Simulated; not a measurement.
H interstitial in zinc-blende ZnS (the name describes the start): one set of geometries, relaxed with PBE, evaluated (PAW, plane waves to 420 eV, 500 eV under r2SCAN) with PBE, r2SCAN.

Cell and caveats: 64-site cell; 2×2×2 shifted k-points; start: void with 4Zn nearest; charged states image-corrected; not converged in cell size; relaxed from one start, so a lower configuration may exist; flagged in the runs: a strain field that reaches the edge of the cell. With PBE, ε(+1/0) lies above the host's conduction-band edge, so it is no level in the gap, and the neutral state's extra electron may sit in the conduction band.

| quantity | PBE | r2SCAN |
|---|---|---|
| host gap (eV) | 2.01 | [?] |
| ε(+1/0) above the VBM (eV), not thermodynamic with PBE | 2.23 | [?] |
| ε(0/−1) above the VBM (eV), not thermodynamic with PBE | 0.96 | [?] |
| neutral formation energy against H2 molecule in a box (eV) | 2.37 | [?] |
| largest moment on one atom at charge 0 (μB) | 0.12 | [?] |

Problem. Given the lower rungs, what does r2SCAN give?

Solution. 
- host gap (eV), r2SCAN: 2.56
- ε(+1/0) above the VBM (eV), not thermodynamic with PBE, r2SCAN: 2.42
- ε(0/−1) above the VBM (eV), not thermodynamic with PBE, r2SCAN: 1.11
- neutral formation energy against H2 molecule in a box (eV), r2SCAN: 2.40
- largest moment on one atom at charge 0 (μB), r2SCAN: 0.13

The program is a code for electronic structure.
